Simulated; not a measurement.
**SnTe: response to strain**

Take SnTe in the rock salt structure (space group Fm-3m, No. 225; a = 6.370 Å) as the base. Axes: x, y, z lie along the cube axes.

Strains are applied to the cell and any free atomic positions relax; under biaxial strain the out-of-plane vector relaxes too.

The values are results of r2SCAN (PAW; 500 eV plane waves; spin-orbit coupling left out), not measurements.

Notes on the quantities. energy relative to the base: free energy F; pressure: mean of the normal stresses, compression positive.

```csv
case,energy relative to the base,band gap,pressure,gap character,shortest interatomic distance
base,0 meV/atom,0.13 eV,0.00 GPa,direct at L,3.185 Å
"biaxial strain +3.11 %, plane normal [001], relaxed out of plane",+22 meV/atom,0.24 eV,-2.18 GPa,direct at N,3.179 Å
"biaxial strain −4.05 %, plane normal [110], relaxed out of plane",+34 meV/atom,zero,2.9 GPa,–,3.056 Å
"biaxial strain +0.19 %, plane normal [110], relaxed out of plane",+0.1 meV/atom,0.12 eV,-0.12 GPa,"indirect, S → R",3.186 Å
tensor shear ε_xz = +0.39 %,+0.1 meV/atom,0.08 eV,0.00 GPa,"indirect, S → R",3.185 Å
```

A biaxial case was relaxed in a doubled cell and then solved in the primitive one. Spin-orbit coupling, missing from the scalar runs, can matter with Te. Symmetry holds the atoms at inversion centres in every case, so the polar shift of Sn against Te, to which SnTe is prone, could not appear; no phonon test of stability was made. The final runs are not spin-polarised. The zero or small gap of SnTe can change with the level of theory. k-point labels follow each cell's own Brillouin zone.
